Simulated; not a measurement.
Start of a relaxation of (BeTe)10/(ZnS)5 zinc blende (111) superlattice on ZnS:

```yaml
crystal:
  lattice:
    - [3.84922, 0.00000, 0.00000]
    - [-1.92461, 3.33352, 0.00000]
    - [0.00000, 0.00000, 49.20122]
  atoms:
    - { symbol: Be, position: [0.00000, 0.00000, 0.00000] }
    - { symbol: Te, position: [0.00000, 0.00000, 0.05105] }
    - { symbol: Be, position: [0.33333, 0.66667, 0.06806] }
    - { symbol: Te, position: [0.33333, 0.66667, 0.11911] }
    - { symbol: Be, position: [0.66667, 0.33333, 0.13612] }
    - { symbol: Te, position: [0.66667, 0.33333, 0.18717] }
    - { symbol: Be, position: [0.00000, 0.00000, 0.20418] }
    - { symbol: Te, position: [0.00000, 0.00000, 0.25523] }
    - { symbol: Be, position: [0.33333, 0.66667, 0.27225] }
    - { symbol: Te, position: [0.33333, 0.66667, 0.32329] }
    - { symbol: Be, position: [0.66667, 0.33333, 0.34031] }
    - { symbol: Te, position: [0.66667, 0.33333, 0.39135] }
    - { symbol: Be, position: [0.00000, 0.00000, 0.40837] }
    - { symbol: Te, position: [0.00000, 0.00000, 0.45941] }
    - { symbol: Be, position: [0.33333, 0.66667, 0.47643] }
    - { symbol: Te, position: [0.33333, 0.66667, 0.52748] }
    - { symbol: Be, position: [0.66667, 0.33333, 0.54449] }
    - { symbol: Te, position: [0.66667, 0.33333, 0.59554] }
    - { symbol: Be, position: [0.00000, 0.00000, 0.61255] }
    - { symbol: Te, position: [0.00000, 0.00000, 0.66360] }
    - { symbol: Zn, position: [0.33333, 0.66667, 0.68009] }
    - { symbol: S, position: [0.33333, 0.66667, 0.72800] }
    - { symbol: Zn, position: [0.66667, 0.33333, 0.74397] }
    - { symbol: S, position: [0.66667, 0.33333, 0.79188] }
    - { symbol: Zn, position: [0.00000, 0.00000, 0.80785] }
    - { symbol: S, position: [0.00000, 0.00000, 0.85575] }
    - { symbol: Zn, position: [0.33333, 0.66667, 0.87172] }
    - { symbol: S, position: [0.33333, 0.66667, 0.91963] }
    - { symbol: Zn, position: [0.66667, 0.33333, 0.93560] }
    - { symbol: S, position: [0.66667, 0.33333, 0.98351] }
```

These are PBE (plane waves to 420 eV, PAW) values and carry that method's errors. Scalar-relativistic, without spin–orbit coupling. Its k-point mesh 9×9×1, Fermi–Dirac width 0.01 eV.

Held fixed: cell quantities a, b, angles; free forces relaxed under 0.02 eV/Å.

Task: What does it relax into, and how much energy is released?

Result: The energy falls by 0.756 eV, and the end has space group P3m1, which the start had and the run cannot lower.

```yaml
crystal:
  lattice:
    - [3.84922, 0.00000, 0.00000]
    - [-1.92461, 3.33352, 0.00000]
    - [0.00000, 0.00000, 49.03774]
  atoms:
    - { symbol: Be, position: [0.00000, 0.00000, 0.99994] }
    - { symbol: Te, position: [0.00000, 0.00000, 0.05006] }
    - { symbol: Be, position: [0.33333, 0.66667, 0.06794] }
    - { symbol: Te, position: [0.33333, 0.66667, 0.11773] }
    - { symbol: Be, position: [0.66667, 0.33333, 0.13564] }
    - { symbol: Te, position: [0.66667, 0.33333, 0.18544] }
    - { symbol: Be, position: [0.00000, 0.00000, 0.20336] }
    - { symbol: Te, position: [0.00000, 0.00000, 0.25316] }
    - { symbol: Be, position: [0.33333, 0.66667, 0.27108] }
    - { symbol: Te, position: [0.33333, 0.66667, 0.32088] }
    - { symbol: Be, position: [0.66667, 0.33333, 0.33880] }
    - { symbol: Te, position: [0.66667, 0.33333, 0.38860] }
    - { symbol: Be, position: [0.00000, 0.00000, 0.40651] }
    - { symbol: Te, position: [0.00000, 0.00000, 0.45632] }
    - { symbol: Be, position: [0.33333, 0.66667, 0.47422] }
    - { symbol: Te, position: [0.33333, 0.66667, 0.52402] }
    - { symbol: Be, position: [0.66667, 0.33333, 0.54193] }
    - { symbol: Te, position: [0.66667, 0.33333, 0.59175] }
    - { symbol: Be, position: [0.00000, 0.00000, 0.60955] }
    - { symbol: Te, position: [0.00000, 0.00000, 0.65910] }
    - { symbol: Zn, position: [0.33333, 0.66667, 0.68419] }
    - { symbol: S, position: [0.33333, 0.66667, 0.73157] }
    - { symbol: Zn, position: [0.66667, 0.33333, 0.74749] }
    - { symbol: S, position: [0.66667, 0.33333, 0.79564] }
    - { symbol: Zn, position: [0.00000, 0.00000, 0.81163] }
    - { symbol: S, position: [0.00000, 0.00000, 0.85974] }
    - { symbol: Zn, position: [0.33333, 0.66667, 0.87572] }
    - { symbol: S, position: [0.33333, 0.66667, 0.92383] }
    - { symbol: Zn, position: [0.66667, 0.33333, 0.93990] }
    - { symbol: S, position: [0.66667, 0.33333, 0.98824] }
```
